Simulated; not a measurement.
The starting structures come from a database of crystals and need not be the phases stable at ambient conditions.

By PBEsol, the system below comes out a metal.

Here is the system:

```
Cr3Ge
1.0
    4.64038     0.00000     0.00000
    0.00000     6.56249     0.00000
    0.00000     3.28124     3.21690
Cr Ge
6 2
Direct
  0.50000   0.75000   0.25000
  0.50000   0.25000   0.75000
  0.00000   0.50000   0.25000
  0.00000   0.50000   0.75000
  0.25000   0.00000   0.50000
  0.75000   0.00000   0.50000
  0.00000   0.00000   0.00000
  0.50000   0.50000   0.00000
```

Space group of this cell: Cccm. The cell is strained (lengths across the current scaled by 1.02, ions clamped); by PBEsol its mean pressure is -11.9 GPa.

The current flows along the normal of the first two printed cell vectors. No spin-orbit coupling; the value is a mean over 0.1 eV about the Fermi level.

Problem. Give the ballistic conductance per area that PBEsol yields.

Solution. 0.86 × 10¹⁵ S/m² for both spins.
